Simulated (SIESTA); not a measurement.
Input and output of a self-consistent single point for KCl (P1, 2 atoms in the cell) (SIESTA).

Computed with SIESTA with LDA PW92, numerical atomic orbitals TZP, PseudoDojo LDA standard norm-conserving potentials (rewritten from UPF to PSML).

```
CELL_PARAMETERS angstrom
      0.00000     3.14187     3.14187
      3.14187     0.00000     3.14187
      3.14187     3.14187     0.00000
ATOMIC_POSITIONS crystal
  K  0.99907 0.99961 0.99974
  Cl 0.50093 0.50039 0.50026
```

Reference input (self-consistent single point, DFT, GGA PBE, numerical atomic orbitals TZP, PseudoDojo PBE standard norm-conserving potentials (rewritten from UPF to PSML)): XC.functional = GGA; XC.authors = PBE; potentials = PseudoDojo PBE standard; PAO.BasisSize = TZP; PAO.EnergyShift = 0.01 Ry; MeshCutoff = 400 Ry; kgrid.MonkhorstPack = 5 5 5; OccupationFunction = FD; ElectronicTemperature = 10 K; MaxSCFIterations = 150; SCF.Mixer.Method = Pulay; SCF.Mixer.Weight = 0.25. This run's input differs from it in these lines:

```diff
@@ -1,2 +1,2 @@
-# files in the folder: K.psml Cl.psml (PseudoDojo PBE standard)
+# files in the folder: K.psml Cl.psml (PseudoDojo LDA standard)
 SystemName  KCl
@@ -22,4 +22,4 @@
 
-XC.functional                GGA
-XC.authors                   PBE
+XC.functional                LDA
+XC.authors                   PW92
 PAO.BasisSize                TZP
```

Output, abridged:

```
        iscf     Eharris(eV)        E_KS(eV)     FreeEng(eV)     dDmax    Ef(eV) dHmax(eV)
   scf:    1    -1265.517472    -1263.077768    -1263.077768  1.396710 -6.623360  2.551161
   scf:    2    -1263.247977    -1263.168691    -1263.168691  0.058116 -7.260312  1.608522
   scf:    3    -1263.239872    -1263.210159    -1263.210159  0.071082 -4.754443  0.445140
   scf:    4    -1263.216144    -1263.213635    -1263.213635  0.040942 -5.118382  0.024155
   scf:    5    -1263.199134    -1263.207459    -1263.207459  0.058285 -4.693210  0.487420
   scf:    6    -1263.217767    -1263.213645    -1263.213645  0.057609 -5.099639  0.003325
   scf:    7    -1263.213645    -1263.213645    -1263.213645  0.000205 -5.097663  0.000888
mix: Pulay -- inversion failed, > SVD [rank/size] 3 / 6
   scf:    8    -1263.213645    -1263.213645    -1263.213645  0.000122 -5.096900  0.000015
mix: Pulay -- inversion failed, > SVD [rank/size] 3 / 7
   scf:    9    -1263.213645    -1263.213645    -1263.213645  0.000002 -5.096903  0.000011
SCF Convergence by DM+H criterion
max |DM_out - DM_in|         :     0.0000023278
max |H_out - H_in|      (eV) :     0.0000106743
SCF cycle converged after 9 iterations

Using DM_out to compute the final energy and forces

siesta: E_KS(eV) =            -1263.2136

siesta: E_KS - E_eggbox =     -1263.2136

siesta: Atomic forces (eV/Ang):
     1    0.006548    0.011804    0.013152
     2   -0.006042   -0.011094   -0.012280
   Tot    0.000505    0.000710    0.000873
   Max    0.013152
   Res    0.010532    sqrt( Sum f_i^2 / 3N )
   Max    0.013152    constrained

Stress tensor Voigt[x,y,z,yz,xz,xy] (kbar):       16.23       16.22       16.22        0.02        0.01        0.03
(Free)E + p*V (eV/cell)    -1263.8418
Target enthalpy (eV/cell)    -1263.2136

siesta: Program's energy decomposition (eV):
siesta: FreeEng =     -1263.213645

   [... lines left out ...]
siesta:     0.010132    0.000016    0.000005
siesta:     0.000016    0.010127    0.000010
siesta:     0.000005    0.000010    0.010124

siesta: Cell volume =         62.028979 Ang**3

siesta: Pressure (static):
siesta:                Solid            Molecule  Units
siesta:          -0.00011030         -0.00010469  Ry/Bohr**3
siesta:          -0.01012760         -0.00961216  eV/Ang**3
siesta:         -16.22621016        -15.40038550  kBar
```

The run converged in 9 iterations. Against the reference run the pressure goes from 1.13 to -1.62 GPa, the largest force hardly changes (0.021 to 0.019 eV/Å) and the gap on the mesh goes from 5.060 to 4.607 eV.

The starting cell comes from a database of computed structures (which also holds hypothetical and non-ambient phases and stackings), without a prior relaxation at this level. Its atoms were displaced at random from the sites of space group no. 225. Values carry the incompleteness of an atom-centred basis. The basis of the alkali or alkaline-earth atoms may lack their empty d shell, which can raise the gap.
